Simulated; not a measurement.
## Cohesive energy of rock-salt LaN at several levels of theory

No measured value is used here.

```tsv
level (code)	value (eV/atom)	cell (Å³/atom)
LDA	7.01	17.73
PBE	6.03	18.73
PBEsol	6.46	18.10
PBE-D3(BJ)	6.36	18.28
r²SCAN	5.89	18.66
```

Density-functional levels without +SOC have no spin–orbit coupling, which shifts binding energies of heavy elements. LDA, PBE, PBEsol, PBE-D3(BJ), r²SCAN: the free atom's electronic state is in doubt. Each level is taken at its own relaxed cell. Cutoffs differ between the levels. The program's density-functional and Hartree–Fock values are scalar-relativistic unless marked +SOC, with PAW data made under PBE.

The program is a first-principles code.
